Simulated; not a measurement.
**A computed series for MgSe: element substitutions**

Consider MgSe in the rock salt structure (space group Fm-3m, No. 225).

```
MgSe
1.0
    0.00000     2.73608     2.73608
    2.73608     0.00000     2.73608
    2.73608     2.73608     0.00000
Se Mg
1 1
Direct
  0.00000   0.00000   0.00000
  0.50000   0.50000   0.50000
```

Each row replaces one element on all its sites; cell and atoms are relaxed.

The values are results of r2SCAN/PAW, scalar-relativistic without spin-orbit coupling, not measurements.

| variant | lattice parameter a | band gap |
|---|---|---|
| base | 5.472 Å | 2.48 eV |
| Se → Mo | ? | ? |
| Se → O | 4.204 Å | ? |
| Mg → Ca | 5.935 Å | 2.52 eV |

Question: Complete the table.

Answer: 
- Se → Mo, lattice parameter a: 5.267 Å
- Se → Mo, band gap: zero
- Se → O, band gap: 5.68 eV

Whether these cells are dynamically stable was not tested. As relaxed here, MgMo is a hypothetical phase, not in the database extracts checked. All final runs are without spin polarisation.
